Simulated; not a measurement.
**Refining one setting for a (001) slab of VO2 (cut from a parent of space group no. 136; 18 atoms in the cell)**

```
CELL_PARAMETERS angstrom
      4.41255     0.00000     0.00000
      0.00000     4.41255     0.00000
      0.00000     0.00000    19.61120
ATOMIC_POSITIONS crystal
  V  0.00000 0.00000 0.38357
  V  0.50000 0.50000 0.30595
  V  0.00000 0.00000 0.53881
  V  0.50000 0.50000 0.46119
  V  0.00000 0.00000 0.69405
  V  0.50000 0.50000 0.61643
  O  0.29964 0.29964 0.38357
  O  0.70036 0.70036 0.38357
  O  0.20036 0.79964 0.30595
  O  0.79964 0.20036 0.30595
  O  0.29964 0.29964 0.53881
  O  0.70036 0.70036 0.53881
  O  0.20036 0.79964 0.46119
  O  0.79964 0.20036 0.46119
  O  0.29964 0.29964 0.69405
  O  0.70036 0.70036 0.69405
  O  0.20036 0.79964 0.61643
  O  0.79964 0.20036 0.61643
```
Moments meant for the start (each program seeds them in its own way; μB, in the order of the atoms V V V V V V O O O O O O O O O O O O): 2.0 2.0 2.0 2.0 2.0 2.0 0.0 0.0 0.0 0.0 0.0 0.0 0.0 0.0 0.0 0.0 0.0 0.0.

Method: LDA (PW92), PAW files made with PBE (plane waves).

The starting cell comes from a database of computed structures (which also holds hypothetical and non-ambient phases and stackings), without a prior relaxation at this level. The slab is cut from that crystal, and its faces are unrelaxed. Its lattice was rescaled in the plane by a random factor within 2.5 % of one. The magnetic order is the one reached from the typed start; others were not searched systematically. In the base run, forces exceed 1 eV/Å.

Held fixed: basis.ecutwfc = 420 eV; kpoints.mp_grid.grid = 5 5 1; hamiltonian.xc = lda; hamiltonian.pseudopotentials = {kind: paw} (the program's default PAW files); magnetization.spin_polarized = true; scf.occupations.method = cold; scf.occupations.width = 0.272 eV.

ΔF is the free energy per atom less that of the last row (28.0).

These are the values that this program gave, and no reference: magnetic slabs can end in a higher state.

The series runs over vacuum between outermost atoms (Å) = 3.0; 4.0; 5.0; 6.0; 8.0; 10.0; 12.0; 15.0; 18.0; 22.0; 28.0.

### Question
From which setting on does the largest force stay within 0.005 eV/Å of the last one?

### Answer
From vacuum between outermost atoms (Å) = 8.0 on; the one before it is off by 0.018 eV/Å.

```
vacuum between outermost atoms (Å)  ΔF (meV/atom)  largest force (eV/Å)  size of the net moment (μB/atom)  plane waves  iterations
----------------------------------  -------------  --------------------  --------------------------------  -----------  ----------
3.0                                         -55.0                 2.827                              0.33         4107          26
4.0                                         -11.8                 3.623                              0.33         4479          27
5.0                                          -2.6                 3.815                              0.33         4835          32
6.0                                         -0.63                 3.865                              0.33         5205          19
8.0                                         -0.06                 3.882                              0.33         5965          21
10.0                                        -0.03                 3.883                              0.33         6803          21
12.0                                        -0.05                 3.883                              0.33         7569          21
15.0                                         0.03                 3.883                              0.33         8667          21
18.0                                        -0.01                 3.883                              0.33         9861          21
22.0                                        -0.02                 3.883                              0.33        11387          21
28.0                                         0.00                 3.883                              0.33        13631          21
```

Left out of this page: 1 run of the series with a known weakness of the program.

Keys are those of the program.
